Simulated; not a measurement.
Consider Cu in the fcc (Cu type) structure (space group Fm-3m, No. 225; a = 3.630 Å; relaxed with 0.1 eV smearing). Axes: x, y, z lie along the cube axes.

All numbers come from PBE, scalar-relativistic without spin-orbit coupling.

Before the change:

```
Quantity   Result
--------  -------
Pressure  0.0 GPa
```

The change: biaxial strain +0.83 %, plane normal [111], relaxed out of plane (Cartesian); in-plane vectors clamped, the third vector and the atoms free.

Q: What happens to the out-of-plane strain?

A: The out-of-plane strain comes out as -0.61 %.

Q: What happens to the pressure?

A: The pressure (mean of the normal stresses, compression positive) goes from zero to -1.4 GPa.

Whether these cells are dynamically stable was not tested. All final runs are without spin polarisation.
